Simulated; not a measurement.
# Several settings converged on the (110) slab of AlSb (cut from a parent of space group no. 216; 8 atoms in the cell)

```xyz
8
Lattice="6.1216 0.0000 0.0000 0.0000 4.3286 0.0000 0.0000 0.0000 20.4929" Properties=species:S:1:pos:R:3 pbc="T T T"
Al     0.0000     1.0822     9.1643
Al     3.0608     3.2465     7.0000
Al     0.0000     1.0822    13.4929
Al     3.0608     3.2465    11.3286
Sb     1.5304     1.0822     7.0000
Sb     4.5912     3.2465     9.1643
Sb     1.5304     1.0822    11.3286
Sb     4.5912     3.2465    13.4929
```

Base method: PBE, PAW files (plane waves).

Base settings: basis.ecutwfc = 420 eV; kpoints.mp_grid.grid = 4 5 1; hamiltonian.xc = pbe; hamiltonian.pseudopotentials = {kind: paw} (the program's default PAW files); scf.occupations.method = fermi_dirac; scf.occupations.width = 0.01 eV.

The count of work is k-points × plane waves × bands × iterations; it is no time. Core times come from one kind of shared machine, to one figure; runs under 30 s give none.

**The vacuum**

The mesh stays at the base's, so the ladder's end is converged at best in this setting alone.

Only quantities that move along the ladder and can be compared are tabulated.

| vacuum between outermost atoms (Å) | free energy less the last step's (meV/atom) | largest difference of a force vector from the last step's (eV/Å) | gap on the mesh (eV) | count of work / last |
|---|---|---|---|---|
| 3.0 | -133.25 | 1.737 | 0.835 | 0.26 |
| 4.0 | -9.54 | 0.428 | 0.517 | 0.29 |
| 5.0 | 4.51 | 0.103 | 0.522 | 0.35 |
| 6.0 | 1.49 | 0.033 | 0.543 | 0.34 |
| 7.0 | 0.26 | 0.011 | 0.555 | 0.37 |
| 8.0 | 0.01 | 0.003 | 0.562 | 0.44 |
| 10.0 | -0.01 | 0.000 | 0.565 | 0.45 |
| 12.0 | 0.00 | 0.000 | 0.566 | 0.51 |
| 14.0 | 0.00 | 0.000 | 0.566 | 0.56 |
| 17.0 | 0.00 | 0.000 | 0.566 | 0.64 |
| 20.0 | 0.00 | 0.000 | 0.566 | 0.72 |
| 25.0 | 0.00 | 0.000 | 0.566 | 0.86 |
| 30.0 | 0.00 | 0.000 | 0.566 | 1.0 |

Smallest vacuum between outermost atoms (Å) that holds the free energy within 5 meV/atom of the last step, with all finer ones: 5.0, at 0.35 of the last step's count of work; the step before is off by 9.5 meV/atom.

Smallest vacuum between outermost atoms (Å) that holds the forces within 0.02 eV/Å of the last step, with all finer ones: 7.0, at 0.37 of the last step's count of work; the step before is off by 0.033 eV/Å.

Smallest vacuum between outermost atoms (Å) that holds the gap on the mesh within 0.02 eV of the last step, with all finer ones: 7.0, at 0.37 of the last step's count of work; the step before is off by 0.022 eV.

**The plane-wave cutoff**

The mesh stays at the base's, so the ladder's end is converged at best in this setting alone.

Only quantities that move along the ladder and can be compared are tabulated.

```tsv
basis.ecutwfc	free energy less the last step's (meV/atom)	largest difference of a force vector from the last step's (eV/Å)	gap on the mesh (eV)	count of work / last
210 eV	1385.65	0.117	0.543	0.12
250 eV	261.42	0.024	0.563	0.16
295 eV	36.11	0.021	0.562	0.21
355 eV	2.55	0.001	0.566	0.28
420 eV	0.48	0.000	0.566	0.35
505 eV	0.14	0.000	0.565	0.46
630 eV	0.05	0.000	0.565	0.65
840 eV	0.00	0.000	0.565	1.0
```

Coarsest basis.ecutwfc that holds the forces within 0.02 eV/Å of the last step, with all finer ones: 355 eV, at 0.28 of the last step's count of work; the step before is off by 0.021 eV/Å.

Coarsest basis.ecutwfc that holds the gap on the mesh within 0.02 eV of the last step, with all finer ones: 250 eV, at 0.16 of the last step's count of work; the step before is off by 0.022 eV.

Coarsest basis.ecutwfc that holds the free energy within 5 meV/atom of the last step, with all finer ones: 355 eV, at 0.28 of the last step's count of work; the step before is off by 36 meV/atom.

**The depth of the relaxed slab**

On a (110) slab of AlSb (cut from a parent of space group no. 216; 4 atoms in the cell), and deeper slabs.

In this ladder: relax = atoms; relax.f_tol = 0.02 eV/Å.

Surface energy = (E_slab − N e_bulk)/2A, with e_bulk from the bulk crystal on its finest mesh (195 k-points); errors per atom of slab and bulk, whose meshes differ, grow with N.

The mesh stays at the base's, so the ladder's end is converged at best in this setting alone.

Only quantities that move along the ladder and can be compared are tabulated.

```tsv
atoms	surface energy (J/m²)	gap on the mesh (eV)	relaxation steps	core time / last (rough)
4	0.445	1.306	6	0.08
12	0.529	0.631	6	0.3
16	0.528	0.680	6	0.6
20	0.525	0.705	6	1
```

Smallest size that holds the gap on the mesh within 0.1 eV of the last step, with all finer ones: 12, at about 0.3 of the last step's time; the step before is off by 0.60 eV.

Smallest size that holds the surface energy within 0.02 J/m² of the last step, with all finer ones: 12, at about 0.3 of the last step's time; the step before is off by 0.080 J/m².

On the base run: the starting cell has typed, rounded lattice constants, without a prior relaxation at this level. The slab is cut from that crystal, and its faces are unrelaxed. Its lattice was rescaled by up to half a per cent. Spin-orbit coupling is off. In the base run, forces exceed 1 eV/Å.

Left out of this page: 1 run of the series outside the window shown, repeating another row's setting, or not comparable.

Keys are those of the program.
